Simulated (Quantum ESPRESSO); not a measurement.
Quantum ESPRESSO is run on Mg3Sn2O7 (Cmc2_1, 24 atoms in the cell), and the run fails. The aim is a self-consistent single point with DFT, PBEsol, plane waves, GBRV 1.5 ultrasoft (PBESOL) pseudopotentials.

Input:

```fortran
&control
   calculation = 'scf',
   prefix = 'mg3sn2o7',
   outdir = './work',
   pseudo_dir = './pseudo',
   verbosity = 'high',
   tprnfor = .true.,
   tstress = .true.,
/
&system
   ibrav = 0,
   nat = 24,
   ntyp = 3,
   ecutwfc = 40,
   ecutrho = 200,
   occupations = 'smearing',
   smearing = 'gauss',
   degauss = 0.000734986,
/
&electrons
   conv_thr = 1e-10,
   mixing_beta = 0.4,
/
ATOMIC_SPECIES
Mg    24.3050  mg_pbesol_v1.4.uspp.F.UPF
Sn   118.7100  sn_pbesol_v1.4.uspp.F.UPF
O     15.9990  o_pbesol_v1.2.uspp.F.UPF
ATOMIC_POSITIONS crystal
Mg    0.7418800000    0.2581200000    0.7162300000
Mg    0.2581200000    0.7418800000    0.2162300000
Mg    0.9812000000    0.4187600000    0.8046500000
Mg    0.0188000000    0.5812400000    0.3046500000
Mg    0.5812400000    0.0188000000    0.8046500000
Mg    0.4187600000    0.9812000000    0.3046500000
Sn    0.1476800000    0.6423400000    0.7533800000
Sn    0.8523200000    0.3576600000    0.2533800000
Sn    0.3576600000    0.8523200000    0.7533800000
Sn    0.6423400000    0.1476800000    0.2533800000
O     0.3386400000    0.0773600000    0.6754600000
O     0.6613600000    0.9226400000    0.1754600000
O     0.9226400000    0.6613600000    0.6754600000
O     0.0773600000    0.3386400000    0.1754600000
O     0.5541800000    0.7149200000    0.0763900000
O     0.4458200000    0.2850800000    0.5763900000
O     0.2850800000    0.4458200000    0.0763900000
O     0.7149200000    0.5541800000    0.5763900000
O     0.9911200000    0.1632000000    0.9206500000
O     0.0088800000    0.8368000000    0.4206500000
O     0.8368000000    0.0088800000    0.9206500000
O     0.1632000000    0.9911200000    0.4206500000
O     0.3811400000    0.6188600000    0.8427200000
O     0.6188600000    0.3811400000    0.3427200000
K_POINTS automatic
3 3 3  0 0 0
CELL_PARAMETERS bohr
  17.5697380923    -5.1242002568     0.0000000000
  17.5697380923     5.1242002568     0.0000000000
   0.0000000000     0.0000000000    10.3552456287
```

The program printed (abridged):

```
 %%%%%%%%%%%%%%%%%%%%%%%%%%%%%%%%%%%%%%%%%%%%%%%%%%%%%%%%%%%%%%%%%%%%%%%%%%%%%%
     Error in routine readpp (1):
     file ./pseudo/mg_pbesol_v1.4.uspp.F.UPF not found
 %%%%%%%%%%%%%%%%%%%%%%%%%%%%%%%%%%%%%%%%%%%%%%%%%%%%%%%%%%%%%%%%%%%%%%%%%%%%%%

     stopping ...
```

### Question
Read the log: what does the program object to, and what is the fix?

### Answer
The fault is a wrong folder for the potentials. The files are not in the folder that the input names. To fix it, correct the folder. The program stopped before any SCF iteration.

An input that runs soundly differs in these lines (not the only fix; some lines may just follow from the change or write a value another way):
```diff
-   pseudo_dir = './pseudo',
+   pseudo_dir = './',
```

With that input, the run converged in 14 iterations: free energy E − TS -25025.3993 eV; top of the valence band (on the code's own zero) 7.48 eV; gap on the k-point mesh 2.20 eV; pressure -5.04 GPa; largest force (vector length) 0.144 eV/Å (DFT, PBEsol, plane waves, GBRV 1.5 ultrasoft (PBESOL) pseudopotentials).

On the sound input: the starting cell comes from a database of computed structures (which also holds hypothetical and non-ambient phases and stackings), without a prior relaxation at this level. With a pressure of about -5 GPa the cell is away from its equilibrium volume at this level.
